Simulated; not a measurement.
Band offset of GaAs/Al0.375Ga0.625As (001) on GaAs by the potential line-up, from a (001) superlattice of 6 double layers of GaAs and 6 of Al0.375Ga0.625As (both in the zinc blende type), in-plane lattice that of GaAs; the cell holds Ga39As48Al9 (the alloy is one fixed pattern in a 16-atom cell, repeated, and so ordered). Offsets are the edge of Al0.375Ga0.625As less that of GaAs.

Levels used, each named beside its values: PBE (plane waves to 420 eV, PAW); HSE06 (plane waves to 420 eV, PAW). Geometries and values that name no level are of the first. No spin–orbit coupling; PBE gaps are too small against experiment. Its k-point mesh 4×4×1, Fermi–Dirac width 0.01 eV. HSE06 ran on meshes of its own (5×5×4, 2×2×3); its edges and gaps are taken over the mesh and over extra points off it, mostly where PBE has its edges.

| quantity (eV) | GaAs | Al0.375Ga0.625As |
|---|---|---|
| valence edge over the bulk's mean potential (HSE06) | 1.198 | 0.978 |
| conduction edge over the same (HSE06) | 2.193 | 2.541 |

In the superlattice the mean electrostatic potential energy in Al0.375Ga0.625As lies +0.045 eV against that in GaAs (PBE).

Q: Work out the offsets and the type of alignment.

A: Valence: 0.978 − (1.198) + (+0.045) = -0.175 eV. Conduction: 2.541 − (2.193) + (+0.045) = +0.393 eV. The junction is type I (straddling).
